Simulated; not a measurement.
Consider ZnGeP$_{2}$ in the chalcopyrite structure (space group I-42d, No. 122; a = 5.4242 Å, c = 10.7096 Å). Axes: x, y, z lie along a, b, c of the conventional cell.

Structures relaxed with PBEsol/PAW, scalar-relativistic without spin-orbit coupling, earlier PAW set.

Base:

Simulated powder pattern, Cu Kα1, λ = 1.54056 Å (kinematic, ideal powder, no thermal factors, no anomalous dispersion; the 14 strongest lines at most, above 2 %, up to 2θ = 90°):

```csv
2θ (°),I/Imax (%),hkl
28.60,100,(112)
33.00,9.7,(200)
33.44,4.7,(004)
47.36,20,(220)
47.69,40,(204)
56.27,28,(312)
56.85,14,(116)
59.22,3.7,(224)
69.23,6.3,(400)
70.25,3.0,(008)
76.55,5.5,(332)
77.04,11,(316)
88.41,13,(424)
89.13,6.5,(228)
```

After one change:

Simulated powder pattern, Cu Kα1, λ = 1.54056 Å (kinematic, ideal powder, no thermal factors, no anomalous dispersion; the 14 strongest lines at most, above 2 %, up to 2θ = 90°):

```tsv
2θ (°)	I/Imax (%)
28.42	100
28.79	99
33.00	19
47.21	20
47.37	41
47.69	40
48.18	19
55.95	15
56.16	15
56.38	13
56.53	14
56.60	14
57.18	13
69.23	12
```

Which of these changes matches the shifts?
(A) tensor shear ε_yz = +0.96 %
(B) biaxial strain −0.56 %, plane normal [001], relaxed out of plane
(C) biaxial strain −1.90 %, plane normal [001], relaxed out of plane

A, tensor shear ε_yz = +0.96 %. Its volume per atom is 19.69 Å³ against 19.69 Å³, and its space group is C2 (No. 5).

Whether these cells are dynamically stable was not tested.
